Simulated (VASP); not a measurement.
ZnS: stress against strain

ZnS (zinc blende, F-43m, 18.594 Å³/atom and stress up to 0.13 GPa in the relaxed cell, cube axes along x, y and z) under a strain ε along a cube axis (axis z), the other axes held. LDA in VASP (plane waves, PAW), 480 eV, 10×10×10 Γ-centred mesh, Gaussian smearing 0.05 eV; ions are relaxed, or left where forces stay under 0.02 eV/Å, within the symmetry of each cell. Against the start cell, which lies near the measured one, the relaxed cell differs by -6.1 % in volume; the values below rest on it. Stress is positive for a compressed cell.

Here s stands for strain and y for stress zz.

| strain (%) | stress zz (GPa) |
|---|---|
| -1.50 | 1.92 |
| -1.00 | 1.32 |
| -0.50 | 0.72 |
| 0.00 | 0.13 |
| 0.50 | -0.45 |
| 1.00 | -1.03 |
| 1.50 | -1.59 |
| 3.00 | ? |

**Question.** Using a straight line, estimate the missing y at s = 3.00 from the other rows, showing the fit.

**Answer.** Means: s 0, y 0.146. About the means, the sum of products is -8.2000 and the sum of squares of s is 7.0000; the slope is their ratio. Least squares gives y = 0.146 - 1.1714·s. Residuals (row less fit): 0.017, 0.003, -0.012, -0.016, -0.010, -0.005, 0.021; standard error 0.016 (degrees of freedom: 5). The slope gives the elastic constant C11 = 117.1 ± 0.6 GPa (± standard error of the fit, which holds the terms cut off). At the withheld row, y = 0.146 - 1.1714 × 3.0 = -3.368 GPa. The calculation gives -3.26 GPa, 0.108 GPa above the prediction (2.1 % of the range of y in the table). The row lies outside the fitted rows, so this is an extrapolation. From the scatter of the fitted rows alone, a prediction at this place has a standard error of 0.025 GPa, so the miss is 4.3 times that.

A polynomial of degree 2 through the 12 other runs of the series gives -3.26 there, so most of the miss is curvature that the fit leaves out. Rows are the converged runs of the series near zero and its far end, less any whose ions stayed unrelaxed beside relaxed ones; series whose fitted rows scatter by over a few per cent of the range, as at a crossing or softening among them, aren't shown in this form. Most that stay on the fit to the last digits aren't either.
